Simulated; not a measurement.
Consider HfO$_{2}$ in the fluorite structure (space group Fm-3m, No. 225; a = 5.0585 Å). Axes: x, y, z lie along the cube axes.

Level of theory: DFT with r2SCAN, PAW potentials and a 500 eV plane-wave cutoff, scalar-relativistic without spin-orbit coupling.

Before the change:

* **Hole mass**: 0.28 mₑ along k, 2.9 mₑ across (at X)
* **Pressure**: 0.00 GPa

Modification: the symmetric strain tensor [0.0128 0.0129 -0.0108; 0.0129 -0.0032 0.0038; -0.0108 0.0038 0.0049], atoms relaxed at fixed cell.

Question: What happens to the largest internal atomic displacement?

Answer: The largest internal atomic displacement amounts to 0.012 Å.

Question: How does this affect the hole mass?

Answer: The hole mass becomes 3.0 mₑ along x, 0.28 mₑ along y, 2.6 mₑ along z (at X) (base: 0.28 mₑ along k, 2.9 mₑ across (at X)).

Question: Predict the new pressure.

Answer: The pressure (mean of the normal stresses, compression positive) goes from zero to -3.61 GPa.

Question: Estimate the effect on the valley order.

Answer: The valley order (the lowest conduction-band minima on the path, energy above the VBM, named in the base's zone) is X along [001] 4.17 eV; X along [010] 4.18 eV; X along [100] 4.18 eV; Γ 4.23 eV.

With Hf present, leaving out spin-orbit coupling can change the band edges. The levels and masses belong to the bands next to the band gap. Masses are band curvatures over ±0.01 Å⁻¹ around the edge. Along k means along the line from Γ to the band edge. Whether these cells are dynamically stable was not tested. This is not the structure that HfO2 has at room temperature and ambient pressure.
